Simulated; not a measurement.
## How far PBE-D3(BJ) and r2SCAN+rVV10 part for Sb, isotropic strain −4.36 %

Base system: Sb (space group R-3m, No. 166; a = 4.320 Å, c = 11.023 Å (hexagonal axes); relaxed with 0.1 eV smearing).

(Cell as relaxed with PBE-D3(BJ).)

Levels (PAW): PBE-D3(BJ) (420 eV, no SOC); r2SCAN+rVV10 (500 eV, no spin-orbit coupling).

Each level relaxes its own structure.

| base | PBE-D3(BJ) | r2SCAN+rVV10 |
|---|---|---|
| volume per atom | 29.69 Å³ | 30.63 Å³ |
| lattice parameter a | 4.320 Å | 4.326 Å |
| band gap | zero | zero |

One thing is altered: every lattice vector is shortened by 4.36 %; the atoms relax in the strained cell. With PBE-D3(BJ) this all but removes the A7 distortion: each atom ends with six neighbours at nearly equal distances (2.96 Å).

```csv
quantity,PBE-D3(BJ),r2SCAN+rVV10
largest internal atomic displacement,0.139 Å,?
energy relative to the base (free energy F),+80 meV/atom,?
"pressure (mean of the normal stresses, compression positive)",7.7 GPa,?
band gap,zero,?
```

### Question
Given the PBE-D3(BJ) results, estimate those of r2SCAN+rVV10.

### Answer

- largest internal atomic displacement, r2SCAN+rVV10: 0.083 Å
- energy relative to the base (free energy F), r2SCAN+rVV10: +79 meV/atom
- pressure (mean of the normal stresses, compression positive), r2SCAN+rVV10: 7.4 GPa
- band gap, r2SCAN+rVV10: zero

PBE-D3(BJ)'s largest internal atomic displacement lies 0.056 Å above r2SCAN+rVV10's; PBE-D3(BJ)'s energy relative to the base lies 1.0 meV/atom above r2SCAN+rVV10's; PBE-D3(BJ)'s pressure lies 0.3 GPa above r2SCAN+rVV10's; the two agree on the band gap. The displacements differ because r2SCAN+rVV10 keeps part of the A7 distortion at this strain (z = 0.241, where 0.25 means none), while PBE-D3(BJ) has practically lost it. Neither level is exact; r2SCAN+rVV10 is the comparison here, not a measurement.

Spin-orbit coupling, missing from the scalar runs, can matter with Sb. Whether these cells are dynamically stable was not tested.
